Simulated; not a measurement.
The reference is Mg$_{2}$Si (space group Fm-3m, No. 225; a = 6.338 Å).

One thing is altered: a hydrostatic pressure of 15 GPa.

Levels (PAW): r2SCAN (500 eV, no spin-orbit coupling); HSE06+SOC (420 eV, with spin-orbit coupling).

The geometry is relaxed with r2SCAN.

* **r2SCAN valence-band top at Γ**: 0.00, 0.00, 0.00 eV
* **r2SCAN band gap**: 0.20 eV

What does HSE06+SOC give at this geometry for the valence-band top at Γ and band gap?

The valence-band top at Γ (three highest Kramers pairs, from the VBM) goes from 0.00, 0.00, 0.00 eV to 0.00, 0.00, -0.04 eV; the band gap rises by 0.11 eV to 0.31 eV. The threefold valence maximum splits by Δso ≈ 39 meV.

Single points use the geometry relaxed with r2SCAN. Their cutoffs differ, which shifts pressures a little. The hybrid gap comes from the SCF mesh plus the semilocal run's edge points and a few special points and is an upper bound. Differences between runs with and without spin-orbit coupling are approximate. Load acts through the strain it causes; cell and atoms are relaxed under it. No phonon test of stability was made. Competing high-pressure phases were not computed. The zero or small gap of Mg2Si under pressure 15 GPa can change with the level of theory.
